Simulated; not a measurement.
Response to strain in hypothetical rock salt SnC

Start from SnC in the rock salt structure (space group Fm-3m, No. 225; a = 4.745 Å; a hypothetical phase, not in the database extracts checked; relaxed with 0.1 eV smearing). Axes: x, y, z lie along the cube axes.

Strains are applied to the cell and any free atomic positions relax; under biaxial strain the out-of-plane vector relaxes too.

All numbers come from PBEsol, no SOC.

Candidates:
(a) isotropic strain +5.66 %
(b) biaxial strain −1.33 %, plane normal [001], relaxed out of plane
(c) biaxial strain +0.35 %, plane normal [111], relaxed out of plane

Notes on the quantities. energy relative to the base: free energy F.

### Question
Order them by energy relative to the base, lowest first.

### Answer
(c) biaxial strain +0.35 %, plane normal [111], relaxed out of plane (+0.4 meV/atom), (b) biaxial strain −1.33 %, plane normal [001], relaxed out of plane (+4.6 meV/atom), (a) isotropic strain +5.66 % (+143 meV/atom)

No phonon test of stability was made. All final runs are without spin polarisation.
